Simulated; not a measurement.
The parent structure is CdS in the zinc blende structure (space group F-43m, No. 216; a = 5.9271 Å). Axes: x, y, z lie along the cube axes.

Calculations: unnamed code, PBE, PAW, cutoff 420 eV, spin-orbit coupling left out, earlier PAW set.

Before the change:

| Item | Result |
|---|---|
| Electron mass | 0.12 mₑ (at Γ) |

One thing is altered: uniaxial strain ε_zz = +1.82 %, all other strain components held at zero; the atoms relax in the strained cell.

Task: What happens to the electron mass?

Result: The electron mass remains 0.12 mₑ (at Γ).

Task: What does the calculation give for the energy relative to the base after the change?

Result: The energy goes up by 1.8 meV/atom.

Task: What does the calculation give for the stress after the change?

Result: The stress (xx, yy, zz, yz, xz, xy; compression positive) is (-0.80, -0.80, -1.19, 0.00, 0.00, 0.00) GPa.

The levels and masses belong to the bands next to the band gap. Effective masses come from finite differences of ±0.01 Å⁻¹. No phonon test of stability was made.
